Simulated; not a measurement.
Band offsets of InP less GaP at a (001) junction, both in the zinc blende type on the lattice of GaAs, plain interfaces, from a 4/6 superlattice relaxed at PBE. Every level ran on that geometry; hybrids on coarser meshes.

Values marked by level come from PBE (plane waves to 420 eV, PAW); HSE06 (plane waves to 420 eV, PAW); HSE06 with spin-orbit coupling (plane waves to 420 eV, PAW). Geometries and values that name no level are of the first. Values not marked SOC have no spin–orbit coupling; PBE gaps are too small against experiment. Its k-point mesh 6×6×1, Fermi–Dirac width 0.01 eV. HSE06 ran on meshes of its own (5×5×4, 5×5×3, 4×4×1, 4×4×3); its edges and gaps are taken over the mesh and over extra points off it, mostly where PBE has its edges. With spin-orbit coupling the bulk cells ran on 4×4×3, without it on 5×5×4 (GaP) and 5×5×3 (InP). Spin-orbit coupling hardly moves the conduction edges of these phosphides, so a change in conduction offset between the two HSE06 levels is mostly due to the mesh.

| level | valence offset (eV) | conduction offset (eV) | alignment |
|---|---|---|---|
| PBE | -0.01 | -0.42 | – |
| HSE06 edges, PBE line-up | … | … | – |
| HSE06 | … | … | – |
| HSE06+SOC | … | -0.52 | – |

Some entries are withheld; supply them.


- HSE06 edges, PBE line-up, valence offset (eV): -0.01
- HSE06 edges, PBE line-up, conduction offset (eV): -0.43
- HSE06, valence offset (eV): -0.01
- HSE06, conduction offset (eV): -0.43
- HSE06+SOC, valence offset (eV): +0.01

Against the last row, PBE's valence offset differs by -0.02 eV and its conduction offset by +0.10 eV (PBE less that row). The latter comes mostly from the coarser mesh of that row, not from the functional: HSE06 without spin-orbit coupling, on denser bulk meshes, gives nearly PBE's conduction offset.
